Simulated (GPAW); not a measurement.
# Habitual settings against a tight run: Tl (P-1, 2 atoms in the cell)

Self-consistent single point.

```
Tl
1.0
    3.49734     0.00000     0.00000
   -1.74867     3.02879     0.00000
    0.00000     0.00000     5.64656
Tl
2
Direct
  0.34080   0.66826   0.25243
  0.65920   0.33174   0.74757
```

Level of theory: PBEsol, GPAW PAW datasets PBEsol (made by gpaw-setup) (plane waves; GPAW).

Base settings: mode = pw; ecut = 600 eV; xc = PBEsol; kpts = 7 7 4; mesh shift (steps) = 0.5 0.5 0.5; occupations.name = methfessel-paxton; occupations.width = 0.272 eV; occupations.order = 0; nbands = -10; convergence.density = 1e-05 e/electron; symmetry.symmorphic = false; symmetry.tolerance = 0.0005.

Tight run (finer mesh or higher cutoff; not a proven limit): ecut: 600 eV → 840 eV; kpts: 7 7 4 → 10 10 6; convergence.density: 1e-05 e/electron → 3e-07 e/electron; convergence.energy: default → 4e-11 eV/electron; convergence.eigenstates: default → 4e-15. It gave Fermi level (on the code's own zero) 6.59 eV; pressure -1.70 GPa; largest force (vector length) 0.058 eV/Å.

Quick runs, as changes from the base:
- A: the base itself
- B: kpts: 7 7 4 → 4 4 4
- C: ecut: 600 eV → 360 eV; kpts: 7 7 4 → 3 3 3; convergence.density: 1e-05 e/electron → 0.0001 e/electron; convergence.energy: default → 4e-06 eV/electron; convergence.eigenstates: default → 4e-10
- D: ecut: 600 eV → 420 eV; xc: PBEsol → LDA; kpts: 7 7 4 → 8 8 8; occupations.name: methfessel-paxton → marzari-vanderbilt; occupations.width: 0.272 eV → 0.136 eV; occupations.order: 0 → default; potentials: GPAW PAW datasets LDA (gpaw-data 1.0.1) [LDA (Perdew-Wang 92)]
- E: ecut: 600 eV → 360 eV; kpts: 7 7 4 → 1 1 1; occupations.name: methfessel-paxton → marzari-vanderbilt; occupations.width: 0.272 eV → 0.5 eV; occupations.order: 0 → default
- F: ecut: 600 eV → 480 eV; kpts: 7 7 4 → 6 6 6; occupations.width: 0.272 eV → 0.136 eV; occupations.order: 0 → 1

Energies are extrapolated to zero smearing width, which holds to low order in the width alone.

Dashes: time of B, C, E, under 30 s; pressure of C, D, E, F, not trusted under the cutoff at which GPAW's stress was checked; energy of D, another energy zero.

† marks runs with another functional, U, potentials or spin treatment: their distance from the tight run is not a convergence error alone.

The count of work is k-points × plane waves × bands × iterations; it is no time. Core times come from one kind of shared machine and are given to one figure; runs under 30 s give none.

The starting cell comes from a database of computed structures (which also holds hypothetical and non-ambient phases and stackings), without a prior relaxation at this level. Its atoms were displaced at random from the sites of space group no. 194.

| run | energy less tight (meV/atom) | pressure less tight (GPa) | largest miss in a force vector (eV/Å) | count of work / tight | core time / tight (rough) |
|---|---|---|---|---|---|
| A | -24.6 | -0.14 | 0.014 | 0.11 | 0.09 |
| B | -35.0 | -0.18 | 0.024 | 0.036 | – |
| C | 148.2 | – | 0.067 | 0.013 | – |
| D† | – | – | 0.018 | 0.23 | 0.3 |
| E | 1478.1 | – | 0.532 | 0.00054 | – |
| F | 21.4 | – | 0.022 | 0.091 | 0.1 |

Among the runs at the tight run's level, the energy misses run from 21.4 to 1478.1 meV/atom.
